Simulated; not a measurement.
A bare Nb wire along [100], 5 atoms a period, relaxed period 3.138 Å, atoms relaxed at each strain.

| strain | energy (meV a period) | axial force (nN) |
|---|---|---|
| -0.015 | +9.4 | -0.69 |
| +0.015 | +7.3 | +0.46 |

Calculation: PBE (plane waves to 420 eV, PAW). Mesh 1×1×20. No spin polarisation, so a magnetic state wasn't tested. Isolated but for its images some 11 Å away. An idealised model, cut from the bulk lattice. Only distortions within the start's symmetry and period were free. Values not marked SOC lack spin–orbit coupling. Buckling under compression is shut out by symmetry and the short period. Energies are free energies at a Fermi–Dirac width of 0.05 eV, from the unstrained cell.

Largest distance between nuclei across the axis 4.1 Å.

Task: Work out the axial stiffness dF/dε in two ways, and what it means for a modulus.

Result: From the forces: (+0.46 − (-0.69))/0.030 = 38.3 nN. From the energies: (E₊ + E₋)/(ε² c) = 0.0167 eV/(0.015² × 3.138 Å) = 23.65 eV/Å = 37.9 nN. The two agree to within 2 %. A modulus needs an area, which is a convention at this size: a disc as wide as the nuclei (4.1 Å) gives 290 GPa, one 2.5 Å wider 112 GPa.
